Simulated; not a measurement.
# BP, element substitutions

Start from BP in the zinc blende structure (space group F-43m, No. 216; a = 4.5202 Å).

Each row replaces one element on all its sites; cell and atoms are relaxed.

Levels (PAW): PBEsol (420 eV, no SOC); r2SCAN (500 eV, no spin-orbit coupling).

Pressures by level, all at the geometries relaxed with PBEsol:

```json
[
 {"case": "base", "PBEsol": "0.0 GPa", "r2SCAN": "1.9 GPa"},
 {"case": "B → Li", "PBEsol": "0.0 GPa", "r2SCAN": "1.2 GPa"},
 {"case": "P → Au", "PBEsol": "0.0 GPa", "r2SCAN": "3.1 GPa"}
]
```

Single points use the geometry relaxed with PBEsol. Their cutoffs differ, which shifts pressures a little. Stability against distortions was not tested. As relaxed here, LiP and AuB are hypothetical phases, not in the database extracts checked. The final runs are not spin-polarised.
